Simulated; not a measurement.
## BeS, response to strain

Base system: BeS in the zinc blende structure (space group F-43m, No. 216; a = 4.876 Å). Axes: x, y, z lie along the cube axes.

Strains are applied to the cell and any free atomic positions relax; under biaxial strain the out-of-plane vector relaxes too; under stress the whole cell relaxes.

Method: PBE/PAW, spin-orbit coupling left out, earlier PAW set.

Candidates:
(a) biaxial strain −4.70 %, plane normal [001], relaxed out of plane
(b) strain tensor (xx, yy, zz, yz, xz, xy) = (+0.53, +0.75, −0.02, +0.44, +2.28, +0.09) %
(c) isotropic strain −0.90 %
(d) biaxial strain +0.68 %, plane normal [001], relaxed out of plane
(e) uniaxial stress, 8 GPa tension along z

For the base:

- Band gap: 3.15 eV

Q: Order them by band gap, lowest first.

A: (a) biaxial strain −4.70 %, plane normal [001], relaxed out of plane (2.61 eV), (e) uniaxial stress, 8 GPa tension along z (2.89 eV), (b) strain tensor (xx, yy, zz, yz, xz, xy) = (+0.53, +0.75, −0.02, +0.44, +2.28, +0.09) % (2.96 eV), (d) biaxial strain +0.68 %, plane normal [001], relaxed out of plane (3.06 eV), (c) isotropic strain −0.90 % (3.09 eV)

Beyond what the load breaks, stability against distortions was not tested.
